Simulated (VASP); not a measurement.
## HfO2: transverse stress against strain

HfO2 (fluorite, Fm-3m, 10.876 Å³/atom and stress up to 0.25 GPa in the relaxed cell, cube axes along x, y and z) under a strain ε along a cube axis (axis z), the other axes held. PBE in VASP (plane waves, PAW), 600 eV, 10×10×10 Γ-centred mesh, Gaussian smearing 0.05 eV; ions are relaxed, or left where forces stay under 0.02 eV/Å, within the symmetry of each cell. Stress is positive for a compressed cell.

Here s stands for strain and y for stress xx.

```csv
strain (%),stress xx (GPa)
-3.00,?
-1.50,1.30
-1.00,0.76
-0.50,0.24
0.00,-0.25
0.50,-0.72
1.00,-1.16
1.50,-1.59
```

Question: Using a straight line, estimate the missing y at s = -3.00 from the other rows, showing the fit.

Answer: Means: s 0, y -0.203. About the means, the sum of products is -6.7350 and the sum of squares of s is 7.0000; the slope is their ratio. Least squares gives y = -0.203 - 0.9621·s. Residuals (row less fit): 0.060, 0.001, -0.038, -0.047, -0.036, 0.005, 0.056; standard error 0.048 (degrees of freedom: 5). The slope gives the elastic constant C12 = 96 ± 2 GPa (± standard error of the fit, which holds the terms cut off). At the withheld row, y = -0.203 - 0.9621 × (-3.0) = 2.683 GPa. The calculation gives 3.06 GPa, 0.377 GPa above the prediction (8.1 % of the range of y in the table). The row lies outside the fitted rows, so this is an extrapolation. From the scatter of the fitted rows alone, a prediction at this place has a standard error of 0.075 GPa, so the miss is 5.0 times that.

A polynomial of degree 2 through the 12 other runs of the series gives 3.04 there, so most of the miss is curvature that the fit leaves out. The primitive cell can neither tilt nor turn polar against its symmetry, as such crystals can under strain. HfO2 is here the high-temperature cubic form, which is unstable at 0 K; the monoclinic form is the stable one. Rows are the converged runs of the series near zero and its far end; series whose fitted rows scatter by over a few per cent of the range, as at a crossing or softening among them, aren't shown in this form, nor equations of state whose B0' disagrees with the runs' pressures. Most that stay on the fit to the last digits aren't either.
